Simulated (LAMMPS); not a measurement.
LAMMPS 22 Jul 2025, classical MD, Tersoff (Ge.tersoff): Ge, 1728 atoms.

| Property | Value |
|---|---|
| task | MD, nve |
| potential | Tersoff, Ge.tersoff |
| copies of the repeat unit | 6×6×6 |
| shape (slab and sphere leave vacuum in the box) | bulk |
| steps | 2000 |
| timestep | 1 fs |
| thermo | 50 |
| newton | on (default) |
| atom_modify sort (bins of 2 Å where set) | 1000 (default) |
| comm_style | brick (default) |
| box | 33.9 × 33.9 × 33.9 Å |
| start | generated diamond lattice, warmed in an untimed run |

All runs start from one configuration, warmed at this fixed volume for 1000 steps under a thermostat at 100 K. The run at a skin of 2 Å has a mean temperature of 97.8 K and a mean pressure of -4.0 GPa: this parameter file was fitted for germanene, not bulk Ge, and the crystal is held stretched beyond the lattice constant that the potential prefers.

Single runs; times are not shown.

With neigh_modify every 1 delay 0 check yes, skins of 0.1, 0.3, 0.5, 1, 1.5, 2, 3 Å were run. Further schedules:
- skin 0.3 Å, every 1 delay 10 check yes
- skin 2 Å, every 10 delay 0 check yes
- skin 0.3 Å, every 20 delay 0 check no
- skin 1 Å, every 1 delay 10 check yes
- skin 2 Å, every 1 delay 10 check yes
- skin 1 Å, every 10 delay 0 check yes
- skin 0.3 Å, every 100 delay 0 check no

A schedule rebuilds too seldom if it shows a dangerous build, rebuilds less often than the check at every step does at that skin, or fails.

Task: Name the settings that rebuild less often than the motion of the atoms asks.

Result: With the check at every step the rebuilds are 174 at 0.1 Å, 52 at 0.3 Å, 0 at 0.5 Å, 0 at 1 Å, 0 at 1.5 Å, 0 at 2 Å, 0 at 3 Å. Too seldom: skin 0.3 Å, every 100 delay 0 check no.

| setting | rebuilds | dangerous builds | list entries an atom | change of the total energy (meV/atom) |
|---|---|---|---|---|
| skin 0.1 Å, every 1 delay 0 check yes | 174 | — | 4.00 | under 0.001 |
| skin 0.3 Å, every 1 delay 0 check yes | 52 | — | 4.00 | under 0.001 |
| skin 0.5 Å, every 1 delay 0 check yes | 0 | — | 4.00 | under 0.001 |
| skin 1 Å, every 1 delay 0 check yes | 0 | — | 15.9 | under 0.001 |
| skin 1.5 Å, every 1 delay 0 check yes | 0 | — | 16.1 | under 0.001 |
| skin 2 Å, every 1 delay 0 check yes | 0 | — | 28.0 | under 0.001 |
| skin 3 Å, every 1 delay 0 check yes | 0 | — | 34.6 | under 0.001 |
| skin 0.3 Å, every 1 delay 10 check yes | 52 | 0 | 4.00 | under 0.001 |
| skin 2 Å, every 10 delay 0 check yes | 0 | 0 | 28.0 | under 0.001 |
| skin 0.3 Å, every 20 delay 0 check no | 100 | not counted | 4.00 | under 0.001 |
| skin 1 Å, every 1 delay 10 check yes | 0 | 0 | 15.9 | under 0.001 |
| skin 2 Å, every 1 delay 10 check yes | 0 | 0 | 28.0 | under 0.001 |
| skin 1 Å, every 10 delay 0 check yes | 0 | 0 | 15.9 | under 0.001 |
| skin 0.3 Å, every 100 delay 0 check no | 20 | not counted | 4.00 | under 0.001 |

Where the energy changes as in the checked runs, the late rebuilds cost nothing that shows in this run. List entries are as LAMMPS prints them (Ave neighs/atom).
